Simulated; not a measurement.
A structure of BaTiO3/CaTiO3 cubic perovskite (001) superlattice Ba5Ca3Ti8O24 on BaTiO3, with like interfaces (BaTiO3 and CaTiO3 held in this type, which need not be the stable form; untilted and non-polar, as the cell's symmetry holds it, where a distortion can lie lower) off equilibrium:

```xyz
40
Lattice="4.0193 0.0000 0.0000 0.0000 4.0193 0.0000 0.0000 0.0000 31.3932" Properties=species:S:1:pos:R:3 pbc="T T T"
Ba     0.0000     0.0000     0.0000
O      2.0096     2.0096     0.0000
Ti     2.0096     2.0096     2.0096
O      2.0096     0.0000     2.0096
O      0.0000     2.0096     2.0096
Ba     0.0000     0.0000     4.0193
O      2.0096     2.0096     4.0193
Ti     2.0096     2.0096     6.0289
O      2.0096     0.0000     6.0289
O      0.0000     2.0096     6.0289
Ba     0.0000     0.0000     8.0386
O      2.0096     2.0096     8.0386
Ti     2.0096     2.0096    10.0482
O      2.0096     0.0000    10.0482
O      0.0000     2.0096    10.0482
Ba     0.0000     0.0000    12.0579
O      2.0096     2.0096    12.0579
Ti     2.0096     2.0096    14.0675
O      2.0096     0.0000    14.0675
O      0.0000     2.0096    14.0675
Ba     0.0000     0.0000    16.0772
O      2.0096     2.0096    16.0772
Ti     2.0096     2.0096    18.0868
O      2.0096     0.0000    18.0868
O      0.0000     2.0096    18.0868
Ca     0.0000     0.0000    19.9696
O      2.0096     2.0096    19.9696
Ti     2.0096     2.0096    21.8524
O      2.0096     0.0000    21.8524
O      0.0000     2.0096    21.8524
Ca     0.0000     0.0000    23.7352
O      2.0096     2.0096    23.7352
Ti     2.0096     2.0096    25.6180
O      2.0096     0.0000    25.6180
O      0.0000     2.0096    25.6180
Ca     0.0000     0.0000    27.5008
O      2.0096     2.0096    27.5008
Ti     2.0096     2.0096    29.3836
O      2.0096     0.0000    29.3836
O      0.0000     2.0096    29.3836
```

Level of theory: PBE (plane waves to 420 eV, PAW). No spin–orbit coupling; the runs are not spin-polarised. Its k-point mesh 6×6×1, Fermi–Dirac width 0.01 eV.

Question: What forces act on the atoms (eV/Å, in the order given), and what is the pressure?

Answer: 
| atom | Fx | Fy | Fz |
|---|---|---|---|
| Ba1 | 0.000 | 0.000 | 0.071 |
| O2 | 0.000 | 0.000 | 0.190 |
| Ti3 | 0.000 | 0.000 | -0.026 |
| O4 | 0.000 | 0.000 | -0.009 |
| O5 | 0.000 | 0.000 | -0.009 |
| Ba6 | 0.000 | 0.000 | 0.006 |
| O7 | 0.000 | 0.000 | 0.011 |
| Ti8 | 0.000 | 0.000 | -0.001 |
| O9 | 0.000 | 0.000 | -0.001 |
| O10 | 0.000 | 0.000 | -0.001 |
| Ba11 | 0.000 | 0.000 | 0.000 |
| O12 | 0.000 | 0.000 | 0.000 |
| Ti13 | 0.000 | 0.000 | 0.001 |
| O14 | 0.000 | 0.000 | 0.001 |
| O15 | 0.000 | 0.000 | 0.001 |
| Ba16 | 0.000 | 0.000 | -0.006 |
| O17 | 0.000 | 0.000 | -0.011 |
| Ti18 | 0.000 | 0.000 | 0.026 |
| O19 | 0.000 | 0.000 | 0.009 |
| O20 | 0.000 | 0.000 | 0.009 |
| Ba21 | 0.000 | 0.000 | -0.071 |
| O22 | 0.000 | 0.000 | -0.190 |
| Ti23 | 0.000 | 0.000 | -0.748 |
| O24 | 0.000 | 0.000 | 0.422 |
| O25 | 0.000 | 0.000 | 0.422 |
| Ca26 | 0.000 | 0.000 | -0.089 |
| O27 | 0.000 | 0.000 | -0.249 |
| Ti28 | 0.000 | 0.000 | 0.016 |
| O29 | 0.000 | 0.000 | 0.006 |
| O30 | 0.000 | 0.000 | 0.006 |
| Ca31 | 0.000 | 0.000 | 0.000 |
| O32 | 0.000 | 0.000 | 0.000 |
| Ti33 | 0.000 | 0.000 | -0.016 |
| O34 | 0.000 | 0.000 | -0.006 |
| O35 | 0.000 | 0.000 | -0.006 |
| Ca36 | 0.000 | 0.000 | 0.089 |
| O37 | 0.000 | 0.000 | 0.249 |
| Ti38 | 0.000 | 0.000 | 0.748 |
| O39 | 0.000 | 0.000 | -0.422 |
| O40 | 0.000 | 0.000 | -0.422 |

Pressure: -1.91 GPa.
